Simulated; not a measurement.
Start from MoTe$_{2}$ (space group P6_3/mmc, No. 194; a = 3.434 Å, c = 13.329 Å; layered, stacked along the Cartesian z axis). Axes: x lies along a and z along c of the hexagonal cell.

All numbers come from PBEsol-D3(BJ)/PAW, spin-orbit coupling left out.

Base values:

The smallest direct gap comes out as 0.79 eV, the band gap is 0.33 eV and the gap character is indirect, K–Γ (81 % along) → K–Γ (44 % along).

Perturbation: biaxial strain −3.00 %, plane normal [001], relaxed out of plane (Cartesian); in-plane vectors clamped, the third vector and the atoms free.

**Question.** Estimate the effect on the in-plane stress.

**Answer.** The mean in-plane stress (compression positive) comes out as +6.0 GPa.

**Question.** Predict the new smallest direct gap.

**Answer.** The smallest direct gap shrinks by 0.222 eV, from 0.79 eV to 0.56 eV.

**Question.** What does the calculation give for the out-of-plane strain after the change?

**Answer.** The out-of-plane strain amounts to +1.51 %.

**Question.** What happens to the band gap?

**Answer.** The band gap shrinks by 0.16 eV (0.33 eV → 0.17 eV).

**Question.** What happens to the gap character?

**Answer.** The gap character goes from indirect, K–Γ (81 % along) → K–Γ (44 % along) to indirect, M → K–Γ (44 % along).

With Te present, leaving out spin-orbit coupling can change the band edges. Stability against distortions was not tested. The zero or small gap of MoTe2 under biaxial strain −3.00 %, plane normal [001], relaxed out of plane can change with the level of theory.
